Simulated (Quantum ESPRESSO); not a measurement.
## Several settings converged on CsPbI3 (P4mm, 5 atoms in the cell)

```
CsPbI3
1.0
    6.25855     0.00000     0.00000
    0.00000     6.25855     0.00000
    0.00000     0.00000     6.25855
Cs Pb I
1 1 3
Cartesian
  0.00000   0.00000   0.05000
  3.12927   3.12927   3.12927
  3.12927   0.00000   3.12927
  0.00000   3.12927   3.12927
  3.12927   3.12927   0.00000
```

Base method: PBE, PseudoDojo standard norm-conserving (PBE) pseudopotentials (plane waves; Quantum ESPRESSO).

Base settings: ecutwfc = 70 Ry; occupations = smearing; smearing = fd; degauss = 0.000734986 Ry; potentials = {Cs: Cs.upf, Pb: Pb.upf, I: I.upf}; K_POINTS = automatic 2 2 2 0 0 0; conv_thr = 1e-10 Ry; mixing_beta = 0.5.

The count of work is k-points × plane waves × bands × iterations; it is no time. Core times come from one kind of shared machine, to one figure; runs under 30 s give none.

**The k-point mesh**

Only quantities that move along the ladder and can be compared are tabulated.

```tsv
K_POINTS	free energy less the last step's (meV/atom)	pressure (GPa)	largest difference of a force vector from the last step's (eV/Å)	count of work / last	core time / last (rough)
automatic 1 1 1 0 0 0	-583.53	-0.43	0.044	0.012	–
automatic 2 2 2 0 0 0	157.84	2.31	0.002	0.073	0.1
automatic 4 4 4 0 0 0	9.46	1.19	0.000	0.22	0.3
automatic 5 5 5 0 0 0	-2.87	1.02	0.000	0.22	0.3
automatic 7 7 7 0 0 0	-0.34	1.06	0.000	0.53	0.9
automatic 9 9 9 0 0 0	0.00	1.06	0.000	1.0	1
```

Coarsest K_POINTS that holds the pressure within 1 GPa of the last step, with all finer ones: automatic 4 4 4 0 0 0, at 0.22 of the last step's count of work and about 0.3 of the last step's time; the step before is off by 1.2 GPa.

Coarsest K_POINTS that holds the free energy within 1 meV/atom of the last step, with all finer ones: automatic 7 7 7 0 0 0; the step before is off by 2.9 meV/atom.

Coarsest K_POINTS that holds the forces within 0.01 eV/Å of the last step, with all finer ones: automatic 2 2 2 0 0 0, at 0.073 of the last step's count of work and about 0.1 of the last step's time; the step before is off by 0.044 eV/Å. This is a weak test: the atoms sit on or near their symmetric sites, and the largest force on the 2 2 2 mesh is only 0.005 eV/Å, less than the tolerance. Larger displacements may need a finer mesh.

**The width of Fermi-Dirac smearing**

The mesh stays at the base's, so the ladder's end is converged at best in this setting alone.

Only quantities that move along the ladder and can be compared are tabulated; the gap is left out on so coarse a mesh.

```tsv
degauss	free energy less the last step's (meV/atom)	pressure (GPa)	core time / last (rough)
0.073499 Ry	-501.11	3.12	2
0.036749 Ry	-72.85	2.34	1
0.0147 Ry	-2.14	2.26	1
0.00147 Ry	0.00	2.31	1
```

Widest degauss that holds the free energy within 5 meV/atom of the last step, with all finer ones: 0.0147 Ry; the step before is off by 73 meV/atom.

Widest degauss that holds the pressure within 0.5 GPa of the last step, with all finer ones: 0.036749 Ry; the step before is off by 0.81 GPa.

On the base run: the starting cell has typed, rounded lattice constants, without a prior relaxation at this level. Its lattice was rescaled by up to half a per cent. One atom was moved a little off its site on purpose.
